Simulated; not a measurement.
LaScO2F (model structure, started from the SrVO2H type, P4/mmm, No. 123, 5 atoms in the cell), treated with LDA (plane waves, PAW).

Settings: plane-wave cutoff 520 eV, 12×12×14 k mesh (along the axes of the cell as run), Fermi–Dirac smearing 0.05 eV, scalar-relativistic PAW data made under PBE.

Cell (relaxed at this level):

LaScFO₂ has the tetragonal space group P4/mmm (No. 123), Pearson symbol tP5. Conventional cell: a = 4.067 Å, b = 4.067 Å, c = 3.946 Å, α = 90.00°, β = 90.00°, γ = 90.00°. La on 1d is coordinated by 8 O at 2.833 Å and 4 F at 2.876 Å (cuboctahedral). Sc on 1a has 2 F at 1.973 Å and 4 O at 2.033 Å (octahedral). O on 2f sees 2 Sc at 2.033 Å and 4 La at 2.833 Å (octahedral). F on 1b sees 2 Sc at 1.973 Å and 4 La at 2.876 Å (octahedral). (Neighbours: up to the widest gap in distance over summed covalent radii, below 1.35, at either atom; cation-cation and far metal-metal contacts left out.)

**Question.** Estimate the bulk modulus that the calculation returns.

**Answer.** 
* **bulk modulus**: 156 GPa

The run finds no gap.

Note: the bulk modulus is −V dP/dV from two relaxed cells at ±2 % in volume; the relaxation could raise the start's symmetry but not lower it, so the cell can be a saddle point.

The run is not spin-polarised, and spin–orbit coupling is not included. With an odd number of electrons in the cell, such a run has to leave a band partly filled.

Computed values are for the static lattice.

Cost on a shared machine: roughly 2.5 core-minutes for relaxing the cell, without the two runs at changed volume.

A model structure was made by putting elements into a prototype or built by hand; it is no filed structure, need not be a known phase, and can be a saddle point held by its symmetry.
